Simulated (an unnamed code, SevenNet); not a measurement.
For AlB2-type AlB₂, the machine-learned potential SevenNet-0 (trained on PBE and PBE+U data) gives:

- lattice constant a: 3.013 Å
- lattice parameter c: 3.264 Å

### Question
What does r²SCAN in the unnamed code (plane waves, PAW) give for the same quantities?

### Answer

- lattice constant a: 2.993 Å (falls by 0.7 %)
- lattice parameter c: 3.270 Å (increases by 0.2 %)

For comparison: lattice constant a 3.006 Å (measured, 300 K, no zero-point or thermal correction, Al-deficient sample, Al0.89B2; as tabulated in Loa et al. (2002), arXiv:cond-mat/0206051); lattice parameter c 3.255 Å (measured, 300 K, no zero-point or thermal correction, Al-deficient sample, Al0.89B2; as tabulated in Loa et al. (2002), arXiv:cond-mat/0206051).

Changes are worked out from the printed values.

Unless a cell is named, each level is at its own relaxed cell (SevenNet-0 8.55, r²SCAN 8.45 Å³/atom).

The unnamed code's density-functional and Hartree–Fock values are scalar-relativistic unless marked +SOC, with PAW data made under PBE.

The unnamed code is a program for electronic structure.
